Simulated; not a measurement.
## InAgTe₂ in the chalcopyrite structure (space group I-42d, No. 122)

```cif
data_Ag4In4Te8
_chemical_formula_sum 'Ag4 In4 Te8'
_space_group_name_H-M_alt 'I-42d'
_space_group_IT_number 122
_space_group_name_Hall 'I -4 2bw'
_cell_length_a 6.56878
_cell_length_b 6.56878
_cell_length_c 13.00311
_cell_angle_alpha 90.000
_cell_angle_beta 90.000
_cell_angle_gamma 90.000
loop_
_atom_site_label
_atom_site_type_symbol
_atom_site_symmetry_multiplicity
_atom_site_Wyckoff_symbol
_atom_site_fract_x
_atom_site_fract_y
_atom_site_fract_z
_atom_site_occupancy
Ag1 Ag 4 a 0.00000 0.00000 0.00000 1
In1 In 4 b 0.00000 0.00000 0.50000 1
Te1 Te 8 d 0.25000 0.25559 0.37500 1
```
(The calculation used a cell of 8 atoms; values per cell refer to that cell.)

Calculations: DFT with PBE, PAW potentials and a 420 eV plane-wave cutoff, scalar-relativistic without spin-orbit coupling. Settings: 7×7×7 k-points, 0.05 eV Fermi–Dirac smearing.

```yaml
volume_per_atom: 35.07 Å³
density: 5.66 g/cm³
band_gap: "0.05 eV (direct, at Γ; PBE typically underestimates gaps)"
total_energy: -6787.368 eV/atom (σ→0; compares only within this code and set-up)
```

Spin-orbit coupling, missing from the scalar runs, can matter with Te. Whether these cells are dynamically stable was not tested. The zero or small gap of InAgTe2 can change with the level of theory.
